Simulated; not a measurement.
Hf on the Li site in ferroelectric LiNbO3: one set of geometries, relaxed with PBE, evaluated (PAW, plane waves to 420 eV, 500 eV under r2SCAN) with PBE, r2SCAN.

Set-up: 120-site cell; 2×2×2 Γ-centred k-points; start: the Li site; charged states image-corrected; no spin–orbit coupling; corrections reach 1.3 eV, so highly charged states may be off by several tenths; flagged in the runs: a host whose relaxation on this sampling wasn't shown to rest, a strain field that reaches the edge of the cell.

| quantity | PBE | r2SCAN |
|---|---|---|
| host gap (eV) | 3.53 | 3.94 |
| ε(+3/+2) above the VBM (eV) | 3.16 | 3.55 |
| largest moment on one atom at charge +2 (μB) | 0.12 | 0.15 |

PBE narrows the gap by 0.41 eV against r2SCAN, the highest level run, and puts the level shown 0.39 eV lower above the valence-band maximum (from the rounded values). The small moments at charge +2 show no electron localised on one atom, so the level isn't evidence of a deep trap: its distance from the conduction band is within the several tenths of an eV by which the charge corrections may be off.

The program is an electronic-structure code.
